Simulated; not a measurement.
Output of an unnamed-code run (abridged):

```
WARN dft: RAYON_NUM_THREADS=1 ignored (pool sized by the plan → 1); use --threads N
Pseudopotentials: kind: paw
Pseudopotential: Na, paw, valence charge 9
Pseudopotential: Te, paw, valence charge 16
Crystal: 3 atoms, lattice volume = 96.766 Å³
Basis set: ecut = 420 eV, 1917 PW (Γ)
Bands: 21, of which v1, the nominal top of the filled ones, is band 17 counted from 1 (16 counted from 0)
Symmetry: 8 space group operations
Space group: I4mm (ITA 107), of the structure as read, at distance tolerance 4.6e-5 Å
k-points: 30 of 216 (time reversal used)
PAW frozen core: Na, regenerated for the run's functional, and the local potential with it
PAW frozen core: Te, regenerated for the run's functional, and the local potential with it
Initial density: superposition of atomic densities (neutral atoms: chi_scale 0, normalization atom), corrected by the library's trained network
Initial wavefunctions: pseudopotential atomic-orbital guess
Eigensolver: davidson
Functional: x = slater, c = lda
SCF iter   1: F=—  HF=-9763.173312 eV  |F-HF|=—  |Δ(HF+E_count)|=         —  Δρ=5.58e-3  dr2=1.42e-2  ethr=1.77e-3  ⟨swp⟩=6.2  Hψ=2982  notcnv=0
all-band conjugate gradients solve this SCF's bands
preconditioner: auto → none
SCF iter   2: F=—  HF=-9763.163241 eV  |F-HF|=—  |Δ(HF+E_count)|=   1.01e-2  Δρ=1.59e-3  dr2=1.22e-3  ethr=4.18e-5  ⟨swp⟩=2.0  Hψ=1500  notcnv=0
SCF iter   3: F=—  HF=-9763.163011 eV  |F-HF|=—  |Δ(HF+E_count)|=   2.30e-4  Δρ=4.41e-4  dr2=1.11e-4  ethr=3.58e-6  ⟨swp⟩=2.0  Hψ=1022  notcnv=0
SCF iter   4: F=—  HF=-9763.163004 eV  |F-HF|=—  |Δ(HF+E_count)|=   6.78e-6  Δρ=4.80e-5  dr2=4.69e-6  ethr=3.26e-7  ⟨swp⟩=1.9  Hψ=687  notcnv=0
SCF iter   5: F=—  HF=-9763.162998 eV  |F-HF|=—  |Δ(HF+E_count)|=   5.80e-6  Δρ=7.50e-6  dr2=4.51e-8  ethr=1.38e-8  ⟨swp⟩=2.0  Hψ=1080  notcnv=0
SCF iter   6: F=-9763.162998 eV  HF=-9763.162998 eV  |F-HF|=9.82e-10  |Δ(HF+E_count)|=   8.48e-9  Δρ=1.94e-6  dr2=1.87e-9  ethr=1.33e-10  ⟨swp⟩=2.7  Hψ=2224  notcnv=0
SCF 1 converged in 6 iterations: F = -9763.162998 eV  dr2 = 1.87e-9
SCF converged after 6 iterations
Free energy (F): -9763.162998 eV
Harris-Foulkes:  -9763.162998 eV  (|F-HF|=9.82e-10)
Internal energy: -9763.162998 eV  (E = F + TS)
E sigma→0 (E₀):  -9763.162998 eV
Fermi energy:    3.505277 eV
--- Per-component energies (eV) ---
  E_band       = -759.163176
  E_kinetic    = 423.531014
  E_local      = -4342.131664  (includes V_loc(G=0)·N_el)
  E_nonlocal   = -70.947990
  E_hartree    = 1949.649851
  E_xc         = -200.242421
  E_vxc        = -204.320994  (∫ρ·V_xc dr)
  E_paw        = -5000.110153  (= ΣΔE_a)
  E_vpaw       = -464.594947  (= ΣTr[D̂ρ^β])
  E_aug_tail   = -0.000294  (compensation charges beyond the density's cutoff)
  E_ewald      = -2523.871781
  E_core_change = 0.960441  (= ΣΔE_core)
  E_smearing   = -0.000000  (= −TS)
  E_closure    = -0.000000  (closes the sum)
  Σ components = -9763.162998   (vs F -9763.162998, Δ=0.00e0)
--- Forces (eV/Å), atoms counted from 1 ---
  atom   1  Na     0.00000000    -0.00000000     0.04873185
  atom   2  Na     0.00000000     0.00000000     0.04873185
  atom   3  Te     0.00000000    -0.00000000    -0.09746831
  max |Σ_I F_I| component: 4.60e-6 eV/Å
--- Stress (GPa, compression-positive) ---
       -1.412887       0.000000       0.000000
        0.000000      -1.412887      -0.000000
        0.000000       0.000000      -1.425278
  P = ⅓ Tr σ = -1.4170 GPa (-14.170 kbar)
  The stress holds the Pulay correction. Without it, at fixed plane waves, as pw.x and ABINIT print it: P = -1.4285 GPa
--- Band table (eV; the first three rows and the last of 30) ---
  k-point 0: bands = ["-47.9115", "-47.9085", "-32.0009", "-32.0008", "-32.0008", "-31.9947", "-31.9947", "-20.4285", "-20.4285", "-20.4285", "-20.4089", "-20.4087", "-20.4087", "-6.7182", "2.5589", "2.5589", "2.5602", "4.4213", "8.1945", "8.1945", "8.1949"]
  k-point 1: bands = ["-47.9113", "-47.9087", "-32.0009", "-32.0008", "-32.0008", "-31.9947", "-31.9946", "-20.4277", "-20.4273", "-20.4273", "-20.4106", "-20.4102", "-20.4101", "-6.6647", "1.8658", "2.5055", "2.5065", "5.1822", "7.9757", "8.3566", "8.3582"]
  k-point 2: bands = ["-47.9107", "-47.9093", "-32.0008", "-32.0008", "-32.0007", "-31.9947", "-31.9946", "-20.4251", "-20.4239", "-20.4238", "-20.4150", "-20.4139", "-20.4138", "-6.5526", "1.0339", "2.4066", "2.4076", "5.8127", "8.1389", "8.1397", "8.2028"]
  k-point 29: bands = ["-47.9105", "-47.9095", "-32.0008", "-32.0007", "-32.0007", "-31.9947", "-31.9946", "-20.4370", "-20.4325", "-20.4325", "-20.4060", "-20.4060", "-20.4040", "-6.4212", "0.8561", "1.9519", "1.9519", "5.4843", "6.5486", [...]
```

The structure:

```xyz
3
Lattice="0.0000 3.6439 3.6439 3.6439 0.0000 3.6439 3.6439 3.6439 0.0000" Properties=species:S:1:pos:R:3 pbc="T T T"
Na     1.8219     1.8219     1.8219
Na     5.4658     5.4658     5.4658
Te     0.0000     0.0000     0.0500
```

**Question.** Write an input that gives this output.

**Answer.** Other spellings and defaults could give the same log, and not every line can be read from it. The input that was run (DFT, LDA (PW92), plane waves, default PAW files made with PBE):

Unnamed-code input:
```yaml
# Na2Te
crystal:
  lattice:
    - [0.000000, 3.643879, 3.643879]
    - [3.643879, 0.000000, 3.643879]
    - [3.643879, 3.643879, 0.000000]
  atoms:
    - { symbol: Na, position: [0.250000, 0.250000, 0.250000] }
    - { symbol: Na, position: [0.750000, 0.750000, 0.750000] }
    - { symbol: Te, position: [0.006861, 0.006861, -0.006861] }
basis:
  ecutwfc: 420.0 eV
kpoints:
  mp_grid: { grid: [6, 6, 6] }
hamiltonian:
  xc: lda
  pseudopotentials: { kind: paw }
scf:
  occupations: { method: fermi_dirac, width: 0.02 eV }
output:
  forces: true
  eigenvalues: true
  stress: true
```

The starting cell comes from a database of computed structures (which also holds hypothetical and non-ambient phases and stackings), without a prior relaxation at this level. Its lattice was rescaled by up to half a per cent. One atom was moved a little off its site on purpose. Spin-orbit coupling is off. The unnamed code's pressure includes its estimate of the finite-basis (Pulay) stress.

The unnamed code is a program for electronic structure.
